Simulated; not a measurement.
Results of PBEsol (PAW) for BaTiO3 (Amm2, No. 38, 5 atoms in the cell; start mp-5777).

Run with plane-wave cutoff 520 eV, 8×8×8 k mesh, Fermi–Dirac smearing 0.01 eV, no spin polarisation, scalar-relativistic PAW data made under PBE.

Cell (relaxed at this level):

Space group Amm2 (No. 38); a = 3.9502 Å, b = 5.6565 Å, c = 5.6771 Å, α = β = γ = 90.00°

```tsv
atom	site	symmetry	x	y	z
Ba	2a	mm2	0.0000	0.0000	0.0036
Ti	2b	mm2	0.5000	0.5000	0.0164
O	4e	m..	0.5000	0.2544	0.2359
O	2a	mm2	0.0000	0.0000	0.4880
```
(The calculation used a cell of 5 atoms; values per cell refer to that cell.)

Question: Estimate the band gap and smallest direct gap on the k points sampled that the calculation returns.

Answer: 
band gap: 2.15 eV
smallest direct gap on the k points sampled: 2.45 eV

Spin–orbit coupling is not included.

The computed numbers hold no vibrational or temperature effects.

It cost about 15 core-seconds (a rough figure) of CPU time.

A start named mp-… is a Materials Project structure, which need not be a measured phase.

The program is a first-principles code.
